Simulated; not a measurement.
Defect migration in CaCl2 (Pnnm): interstitial H, charge state +1. The step: a concerted move, in which H travels most; the atom moves 1.73 Å along (0.00, 0.18, 0.31) of the unit cell; the moving atom starts with neighbours Cl at 1.45, Cl at 1.77 Å and ends with Cl at 1.40, Cl at 1.87 Å. DFT values are from the program (plane-wave PAW, 420 eV unless said) in a cell of 72 host sites, spin-restricted, static, with no finite-size correction. The charge state is imposed; whether it is stable for some Fermi level was not computed. Sites that were not tried may lie lower. For the PBE band: the saddle point's order was not checked.

| Level | Forward barrier (eV) | Cost of the band or of the saddle's single point |
|---|---|---|
| PBE, the Γ point alone, band relaxed | 0.21 | roughly 40 core-minutes |
| PBE, a 2×2×2 k-point mesh shifted by half a step, same geometries | 0.21 | very roughly 6 core-minutes |

The program is a quantum-chemistry and plane-wave code.
